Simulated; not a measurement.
Given:

```xyz
2
Lattice="0.0000 2.3862 2.3862 2.3862 0.0000 2.3862 2.3862 2.3862 0.0000" Properties=species:S:1:pos:R:3 pbc="T T T"
Y      0.0000     0.0000     0.0000
N      2.3862     2.3862     2.3862
```

The numbers are results of PBEsol with spin-orbit coupling, rigid bands (plane waves, PAW), not measurements. Condition of this run: hydrostatic pressure 10 GPa (the target of the relaxation). How the cell was made: cell and atoms relaxed with PBEsol, then loaded as said.

Question: Is this a good metal at this level?

Answer: No gap shows at this level, but r2SCAN opens one on the same cell, so the missing gap may be the functional's error (that test had no spin-orbit coupling). N(E_F) = 0.024 states/eV a cell at 300 K and the Drude plasma energy along the best axis is 0.46 eV, against 9 to 13 eV for Cu, Ag and Al at such levels.
